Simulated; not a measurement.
HfO2 (P4_2/nmc): band-edge transport data

Input:

```yaml
crystal:
  lattice:
    - [3.56704, 0.00000, 0.00000]
    - [0.00000, 3.56704, 0.00000]
    - [0.00000, 0.00000, 5.16594]
  atoms:
    - { symbol: Hf, position: [0.50000, 0.50000, 0.50000] }
    - { symbol: Hf, position: [0.00000, 0.00000, 0.00000] }
    - { symbol: O, position: [0.00000, 0.50000, 0.70010] }
    - { symbol: O, position: [0.00000, 0.50000, 0.20010] }
    - { symbol: O, position: [0.50000, 0.00000, 0.79990] }
    - { symbol: O, position: [0.50000, 0.00000, 0.29990] }
```

These are r2SCAN, rigid bands (plane waves, PAW, scalar-relativistic) values and carry that method's errors. Condition of this run: functional r2SCAN on the same cell. How the cell was made: cell and atoms relaxed with PBEsol.

band gap: 5.22 eV
electron conductivity mass (300 K, dilute): 0.87 (x), 0.87 (y), 1.18 (z) mₑ
hole conductivity mass (300 K, dilute): 1.65 (x), 1.65 (y), 1.93 (z) mₑ
effective density of states N_c (300 K): 2.9e19 cm⁻³
effective density of states N_v (300 K): 2.8e20 cm⁻³
density-of-states mass, electrons: 1.11 mₑ
density-of-states mass, holes: 4.9 mₑ
Seebeck coefficient, n-type 1e19 cm⁻³, 300 K: -335 μV/K
best n-type power factor at 300 K for τ = 10 fs (best axis; densities from 1e16 to 1e21 cm⁻³ tried, whether or not they can be reached): 8.6 μW/(cm·K²) at 1e20 cm⁻³
Seebeck coefficient, p-type 1e19 cm⁻³, 300 K: 574 μV/K

Rigid bands; masses and Seebeck coefficients take one relaxation time τ for all states and one kind of carrier; polarons and phonon drag are left out. Spin-orbit coupling is left out; with 5d elements it also splits d-like band edges. Geometry: cell and atoms relaxed with PBEsol.

HfO2 (P4_2/nmc) is not the form stable at room temperature and pressure; it is a metastable, high-pressure, high- or low-temperature or hypothetical form.
